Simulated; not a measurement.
The reference is AlN in the rock salt structure (space group Fm-3m, No. 225; a = 4.045 Å; a cell from a computed database, its experimental status unchecked).

The change: a hydrostatic pressure of 5 GPa.

Levels (PAW): PBEsol (420 eV, no spin-orbit coupling); HSE06 (420 eV, no spin-orbit coupling).

The geometry is relaxed with PBEsol.

| Property | Result |
|---|---|
| PBEsol band gap | 4.72 eV |

**Question.** Predict the band gap from HSE06.

**Answer.** The band gap goes up by 1.50 eV to 6.22 eV.

Single points use the geometry relaxed with PBEsol. The hybrid gap comes from the SCF mesh plus the semilocal run's edge points and a few special points and is an upper bound. Load acts through the strain it causes; cell and atoms are relaxed under it. No phonon test of stability was made. No other phases were tried under pressure. This is not the structure that AlN has at room temperature and ambient pressure.
